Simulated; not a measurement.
Charge-transition levels above the valence-band maximum in HfSiO4 (I4_1/amd) (eV), between charge states each relaxed on its own with PBE, then evaluated at those same geometries with PBE, r2SCAN. Host gaps: PBE 5.31 eV, r2SCAN 5.87 eV. Details: 96-site cell; 2×2×2 shifted k-points; charged states image-corrected; no spin–orbit coupling; energies good to tenths of an eV; flagged in the runs: for some of the defects a host whose relaxation on this sampling wasn't shown to rest, a strain field that reaches the edge of the cell. The rows are drawn at random from this host's settled ones; left out are rows whose spin state changes with the functional and levels within 0.3 eV of a band edge at the highest level.

```json
[
 {"defect": "N on the O site (+1/0)", "x: PBE (eV)": "0.29", "y: r2SCAN (eV)": "0.54"},
 {"defect": "N on the O site (0/−1)", "x: PBE (eV)": "1.33", "y: r2SCAN (eV)": "1.76"},
 {"defect": "C on the O site (0/−1)", "x: PBE (eV)": "2.29", "y: r2SCAN (eV)": "2.69"},
 {"defect": "C on the O site (−1/−2)", "x: PBE (eV)": "3.20", "y: r2SCAN (eV)": "3.69"},
 {"defect": "O interstitial started as a split pair with O (0/−1)", "x: PBE (eV)": "2.08", "y: r2SCAN (eV)": "?"}
]
```

Problem. Fit a straight line to the 4 complete rows and predict the last.

Solution. Means: x = 1.778, y = 2.170; Sxx = 4.6991, Sxy = 5.0368. Slope 5.0368 / 4.6991 = 1.07, intercept 2.170 − 1.07 × 1.778 = 0.27 eV; the rows scatter by 0.06 eV about the line, and R² = 1.00. Prediction: 0.27 + 1.07 × 2.08 = 2.50 eV. The calculation gave 2.39 eV, 0.11 eV below the line, within twice its scatter.
